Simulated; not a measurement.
Start from MgO in the rock salt structure (space group Fm-3m, No. 225; a = 4.204 Å). Axes: x, y, z lie along the cube axes.

Level of theory: r2SCAN/PAW, no spin-orbit coupling.

Strains are applied to the cell and any free atomic positions relax.

One change was made to it. Results:

```csv
quantity,base,after
band gap,5.68 eV,5.39 eV
"pressure (mean of the normal stresses, compression positive)",0.01 GPa,-3.83 GPa
electron mass,0.36 mₑ (at Γ),"0.34 mₑ along z, 0.36 mₑ across (at Γ)"
energy relative to the base (free energy F),0 meV/atom,+5.4 meV/atom
```

Question: Name the change that was made.
(A) uniaxial strain ε_xx = +4.97 %
(B) uniaxial strain ε_xx = −5.34 %
(C) uniaxial strain ε_zz = +2.59 %
(D) isotropic strain +2.68 %

Answer: C, uniaxial strain ε_zz = +2.59 %. For comparison, the band gap in the other runs: uniaxial strain ε_xx = −5.34 % gives 6.19 eV; uniaxial strain ε_xx = +4.97 % gives 5.13 eV; isotropic strain +2.68 % gives 4.91 eV.

Masses are band curvatures over ±0.01 Å⁻¹ around the edge. Stability against distortions was not tested.
